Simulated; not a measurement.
A periodic model of amorphous Si$_{12}$B$_{24}$N$_{40}$: The frame is taken from the quench, at a set temperature of 300 K (mean kinetic temperature of the stretch 436 K), run with the CHGNet potential and a short-range wall. N atoms were pushed apart under 1.9 Å during the dynamics, to hinder bonds among them. The volume is set by the preparation, not predicted. It is a model cell: composition and starting density were chosen by hand, and all elements were melted together. The stretch lasted under a few ps.

```
B6N10Si3
1.0
    9.70708     0.00000     0.00000
    0.00000     9.70708     0.00000
    0.00000     0.00000     9.70708
Si B N
12 24 40
Cartesian
  4.91635   7.70026   3.51380
  3.08932   4.20378   0.31098
  9.43428   6.71590   2.52120
  8.50002   0.24335   8.96329
  2.75624   5.91149   2.41432
  3.71225   0.67801   3.35447
  9.60366   5.71975   7.79682
  2.64628   5.12068   6.92887
  5.22000   1.22578   6.19343
  2.10147   8.84694   2.36841
  0.44466   3.97249   2.07945
  5.19779   5.31952   1.94840
  3.00875   9.39832   9.49710
  4.34199   1.58966   0.81990
  3.80230   7.14612   5.89493
  3.73205   9.04870   5.46059
  3.88219   2.85879   8.39792
  1.26719   8.90715   9.38388
  6.33467   3.70666   6.16117
  7.08613   7.22773   1.71127
  7.36984   6.35533   7.61457
  7.81486   1.22059   3.07365
  8.66387   6.78003   5.26560
  2.16628   7.73011   7.42640
  5.50150   5.93918   7.03176
  8.42181   7.92896   9.67279
  4.71109   0.67722   8.19482
  7.60007   8.53649   3.71233
  7.62861   5.37812   0.33544
  0.91378   1.44807   2.78150
  1.35770   3.79713   8.92924
  8.74168   3.27113   9.01119
  2.00326   4.30407   4.39062
  7.96704   2.58565   1.05537
  5.68543   2.64814   2.50517
  6.29074   8.48132   8.01297
  1.42858   3.83873   0.65085
  7.91335   0.22274   3.87520
  4.43995   1.93410   7.54313
  1.94478   9.51353   0.81966
  8.62570   7.38969   4.08006
  6.51300   7.96982   2.87740
  6.20151   7.13610   7.47871
  4.76370   7.92345   5.16181
  4.24568   6.20823   3.16164
  2.01944   4.35445   3.04235
  8.63047   1.87139   9.46144
  9.11081   5.10850   2.56512
  8.53719   6.39445   6.58810
  2.71887   3.93577   8.24783
  7.12637   2.06113   2.13666
  8.12203   6.07934   8.84851
  7.84442   3.87791   0.31068
  2.73824   8.06996   6.10265
  5.49225   3.89293   2.65537
  6.14698   2.55776   5.61311
  6.38432   4.83269   6.94938
  6.58530   6.03132   1.16801
  3.68399   8.78226   2.89166
  3.92623   0.70470   5.06591
  4.17295   2.87263   0.14024
  5.50491   9.58608   7.35916
  7.24161   8.86085   9.10927
  9.66412   8.68192   9.09677
  1.79411   4.26294   5.69763
  8.47355   7.59839   1.37344
  0.09290   4.00167   8.23348
  2.43561   8.66241   8.48888
  1.54906   6.38857   7.75371
  1.52960   7.18026   2.56865
  4.70357   1.54066   2.24442
  4.10675   5.90646   6.47317
  3.71819   5.57678   0.90281
  9.64885   2.24805   2.34524
  4.26162   0.38822   9.61940
  1.82277   0.62760   3.30858
```

Calculation: PBE, scalar-relativistic without spin-orbit coupling (plane waves to 420 eV, PAW). Sampling: the zone centre alone; Fermi-Dirac width 0.02 eV; no spin polarisation.

Problem. What static pressure (without the ions' kinetic part) does the frame have on this sampling and cutoff?

Solution. 1.25 GPa

Problem. List the forces that the calculation returns.

Solution. 
| atom | Fx | Fy | Fz |
|---|---|---|---|
| Si1 | -0.50 | 0.58 | -0.77 |
| Si2 | 0.87 | -1.55 | 0.81 |
| Si3 | 0.98 | 0.53 | 1.11 |
| Si4 | 0.77 | 1.95 | 0.75 |
| Si5 | -0.17 | -0.07 | 0.40 |
| Si6 | 0.01 | 1.73 | 0.20 |
| Si7 | 0.44 | -0.17 | 0.55 |
| Si8 | -1.69 | -0.37 | -0.90 |
| Si9 | 0.03 | 2.10 | -1.90 |
| Si10 | -0.41 | -1.16 | 0.14 |
| Si11 | 1.55 | -2.03 | 1.72 |
| Si12 | -0.57 | -0.59 | 0.87 |
| B13 | 2.95 | 1.54 | 2.29 |
| B14 | 0.44 | -0.58 | -0.06 |
| B15 | 1.26 | 0.38 | -1.01 |
| B16 | 0.57 | -3.05 | 0.34 |
| B17 | -0.64 | 0.11 | 1.00 |
| B18 | 2.81 | -0.33 | 0.99 |
| B19 | -0.10 | 1.14 | 1.50 |
| B20 | -0.61 | 1.04 | 2.27 |
| B21 | 1.39 | -2.30 | -1.19 |
| B22 | -1.71 | 2.09 | -2.35 |
| B23 | -0.45 | 0.43 | 1.16 |
| B24 | 0.36 | 0.78 | -0.51 |
| B25 | -1.39 | -0.25 | -1.55 |
| B26 | 0.61 | -0.59 | -0.29 |
| B27 | -0.20 | 0.47 | 3.26 |
| B28 | 0.96 | 1.51 | -0.66 |
| B29 | -1.56 | -2.52 | 0.32 |
| B30 | -1.24 | 1.02 | -0.26 |
| B31 | -2.27 | 0.10 | -0.68 |
| B32 | 0.11 | 1.14 | 0.36 |
| B33 | -0.53 | 0.08 | 1.89 |
| B34 | -1.87 | -0.20 | 0.36 |
| B35 | 1.81 | -3.91 | -1.29 |
| B36 | -0.62 | 0.38 | -0.96 |
| N37 | 1.02 | -0.01 | -2.16 |
| N38 | 0.07 | -3.49 | 1.38 |
| N39 | -1.29 | 0.06 | 0.67 |
| N40 | -0.94 | -0.69 | -1.32 |
| N41 | 0.35 | 0.11 | -0.15 |
| N42 | -0.26 | -0.73 | -0.40 |
| N43 | -0.63 | 0.91 | 1.23 |
| N44 | -0.30 | 2.07 | 0.65 |
| N45 | 1.28 | -0.16 | 0.04 |
| N46 | 0.02 | 0.90 | -1.18 |
| N47 | -0.04 | -1.41 | -0.80 |
| N48 | -0.25 | 0.52 | -0.53 |
| N49 | 0.95 | 0.24 | -1.57 |
| N50 | 1.14 | -0.32 | 0.44 |
| N51 | 1.31 | -0.28 | 0.38 |
| N52 | 2.14 | 1.53 | 0.88 |
| N53 | 0.99 | 0.83 | -0.62 |
| N54 | -1.21 | 0.46 | 0.90 |
| N55 | -0.69 | 3.84 | 0.02 |
| N56 | 0.02 | -2.55 | -0.57 |
| N57 | 0.31 | 0.56 | 0.23 |
| N58 | -0.12 | -0.17 | -0.92 |
| N59 | 1.56 | -0.80 | -0.42 |
| N60 | 1.39 | 0.62 | 0.90 |
| N61 | -0.62 | -0.44 | -1.11 |
| N62 | 0.93 | -0.46 | -0.11 |
| N63 | -0.26 | -1.44 | -0.94 |
| N64 | -4.09 | 0.39 | -0.86 |
| N65 | 1.24 | 1.01 | -0.35 |
| N66 | 0.14 | 0.46 | -0.24 |
| N67 | -0.60 | -0.47 | -0.16 |
| N68 | -2.82 | -1.20 | -1.16 |
| N69 | -0.05 | -0.62 | -1.30 |
| N70 | -1.57 | 0.08 | -0.68 |
| N71 | -1.60 | -0.14 | 0.43 |
| N72 | -0.11 | -1.07 | 1.77 |
| N73 | -0.59 | 0.83 | 0.68 |
| N74 | 1.12 | 1.52 | 0.11 |
| N75 | -0.14 | 0.55 | -1.27 |
| N76 | 0.81 | -0.47 | 0.20 |
(forces in eV/Å)
